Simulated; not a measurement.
## Effect of biaxial strain −1.80 %, plane normal [001], relaxed out of plane on TiO2

Start from TiO$_{2}$ in the anatase structure (space group I4_1/amd, No. 141; a = 3.7393 Å, c = 9.4551 Å). Axes: x, y, z lie along a, b, c of the conventional cell.

Modification: compressive biaxial strain of 1.80 % in the plane normal to [001], as in epitaxy on a mismatched substrate; the out-of-plane cell vector and the atoms relax.

Calculations: LDA (PAW; 420 eV plane waves; without spin-orbit coupling). k-mesh 12×12×12 (Γ-centred); smearing 0.05 eV (Fermi–Dirac).

The volume per atom decreases by 0.07 Å³ (11.02 Å³ → 10.95 Å³) and the shortest interatomic distance shrinks by 0.0216 Å, from 1.911 Å to 1.890 Å. The energy increases by 6.5 meV/atom and the pressure (mean of the normal stresses, compression positive) goes from zero to 3.44 GPa. The band gap grows by 0.22 eV to 2.30 eV and the gap stays indirect: the valence-band maximum remains on the Γ–X line, nearer X than Γ, and the conduction-band minimum at Γ. The smallest direct gap increases by 0.145 eV, from 2.44 eV to 2.58 eV and the width of the top valence band drops by 0.08 eV, from 0.86 eV to 0.78 eV. The out-of-plane strain amounts to +3.03 % and the ratio −ε⊥/ε∥ comes out as 1.69. The mean in-plane stress (compression positive) comes out as +5.2 GPa.

Cost of the whole job for the changed cell (relaxation, final SCF and bands): roughly 2.2 core-minutes.

Whether these cells are dynamically stable was not tested. All final runs are without spin polarisation.
